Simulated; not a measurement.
Surface energy of the (21-32) surface of hcp Os in its 1x1 cell, outermost plane spacing 0.28 Å in the ideal cut, worked from total energies, which count from the potentials' own zero.

Calculation: PBE (plane waves to 420 eV, PAW).

Set-up: 26 atoms, 10.3 Å thick at the start (thin: gaps and levels are the slab's own); mesh 8x6x1; 0.1 eV smearing; dipole correction on; all atoms relaxed; start symmetry kept, larger cells not searched; no spin, no spin-orbit, no U.

| quantity | value |
|---|---|
| slab, Os26 | -295981.6242 eV |
| bulk cell, Os2, on the slab's in-plane mesh | -22769.0956 eV |
| area of one face | 34.290 Å² |

Question: What surface energy follows, as the mean over the slab's two faces?

Answer: the slab holds N = 13 bulk cells, so E(slab) − N·E(bulk) = 16.619 eV. Divided by 2A = 68.58 Å² this is 242.3 meV/Å², and with 1 eV/Å² = 16.02 J/m², γ = 3.88 J/m².
